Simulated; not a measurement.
Consider the following hypothetical stacking of SnSe2 layers, with Se directly above Se across the gap between layers.

```
CELL_PARAMETERS angstrom
      1.90700     1.10101     6.85402
     -1.90700     1.10101     6.85402
      0.00000    -2.20201     6.85402
ATOMIC_POSITIONS crystal
  Se 0.58857 0.58857 0.58857
  Sn 0.00000 0.00000 0.00000
  Se 0.41143 0.41143 0.41143
```

No spin polarisation.

Method: PBE-D3(BJ), PAW, cutoff 420 eV, spin-orbit coupling left out. Γ-centred 10×10×10 mesh, Fermi–Dirac width 0.05 eV.

Estimate the gap character (in this cell's own zone, with band edges taken from the mesh points; symmetry-equivalent points count as the same).

Indirect, k = (0.100, 0.200, 0.200) in the run's primitive reciprocal basis → k = (0.200, 0.200, -0.300) in the run's primitive reciprocal basis.

What is the computed band gap?

0.66 eV.

Each relaxation kept the symmetry of its starting cell; stability was not tested.
